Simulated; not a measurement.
Amorphous La$_{24}$Al$_{24}$O$_{72}$, 120 atoms at 5.69 g/cm³, one PBE-relaxed geometry, zone centre. Methods: PBE, scalar-relativistic without spin-orbit coupling; r2SCAN, scalar-relativistic without spin-orbit coupling. Plane waves to 420 eV (r2SCAN 500 eV). At PBE the levels at the filled edge of the gap are localised (band-tail or defect states), and the nearest spread-out levels lie 4.1 eV apart at the zone centre. All rungs ran without spin polarisation.

It comes from a melt-quench run on a machine-learned potential (CHGNet), relaxed afterwards by DFT. O atoms were pushed apart under 1.9 Å during the dynamics, to hinder bonds among them. The hot cell started wider than the set density and was brought back towards it in steps. It is the lowest in DFT energy of 4 quenches. It is a model cell: composition and starting density were chosen by hand, and all elements were melted together. No dispersion term was used. Its final density is the set value, 5.69 g/cm³. The simulated quench (nominally 100 K/ps over its main leg) is rapid and tends to freeze in more defects than a deposited or slowly cooled glass has. Values belong to this one cell and scatter from quench to quench. The volume was held where the preparation left it and the shape relaxed, at a PBE pressure of 9.3 GPa. Stress components on the final sampling reach 9.3 GPa.

The relaxation ran on the zone centre alone. At PBE the level gap is 3.79 eV on a 2×2×2 Γ-centred mesh, and the spacing at the zone centre alone 3.79 eV.

Task: What zone-centre spacing does r2SCAN give, roughly?

Result: 4.27 eV (+0.48 eV against PBE).

The highest filled and the lowest empty state spread over these numbers of atoms (participation numbers): PBE: 5.7 and 33.6; r2SCAN: 5.9 and 24.6.
